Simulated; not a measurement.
A structure of Si 10H (hccchchhcc) (a stacking that need not occur in nature) off equilibrium:

```xyz
20
Lattice="3.8679 0.0000 0.0000 -1.9339 3.3497 0.0000 0.0000 0.0000 31.5811" Properties=species:S:1:pos:R:3 pbc="T T T"
Si     0.0000     0.0000     0.0000
Si     0.0000     0.0000     2.3686
Si     0.0000     4.4662     3.1581
Si     0.0000     4.4662     5.5267
Si     0.0000     2.2331     6.3162
Si     0.0000     2.2331     8.6848
Si     0.0000     0.0000     9.4743
Si     0.0000     0.0000    11.8429
Si     0.0000     4.4662    12.6324
Si     0.0000     4.4662    15.0010
Si     0.0000     0.0000    15.7905
Si     0.0000     0.0000    18.1591
Si     0.0000     2.2331    18.9486
Si     0.0000     2.2331    21.3172
Si     0.0000     0.0000    22.1067
Si     0.0000     0.0000    24.4753
Si     0.0000     2.2331    25.2648
Si     0.0000     2.2331    27.6334
Si     0.0000     4.4662    28.4230
Si     0.0000     4.4662    30.7915
```

Method: PBE (plane waves to 420 eV, PAW). No spin–orbit coupling. Its k-point mesh 9×9×2, Fermi–Dirac width 0.01 eV.

Question: What forces act on the atoms (eV/Å, in the order given), and what is the pressure?

Answer: 
```
atom     Fx     Fy      Fz
----  -----  -----  ------
Si1   0.000  0.000  -0.125
Si2   0.000  0.000   0.124
Si3   0.000  0.000   0.047
Si4   0.000  0.000  -0.008
Si5   0.000  0.000  -0.006
Si6   0.000  0.000   0.006
Si7   0.000  0.000   0.007
Si8   0.000  0.000  -0.047
Si9   0.000  0.000  -0.121
Si10  0.000  0.000   0.127
Si11  0.000  0.000   0.054
Si12  0.000  0.000  -0.058
Si13  0.000  0.000  -0.109
Si14  0.000  0.000   0.066
Si15  0.000  0.000  -0.068
Si16  0.000  0.000   0.106
Si17  0.000  0.000   0.049
Si18  0.000  0.000   0.000
Si19  0.000  0.000   0.004
Si20  0.000  0.000  -0.048
```

Pressure: -0.06 GPa.
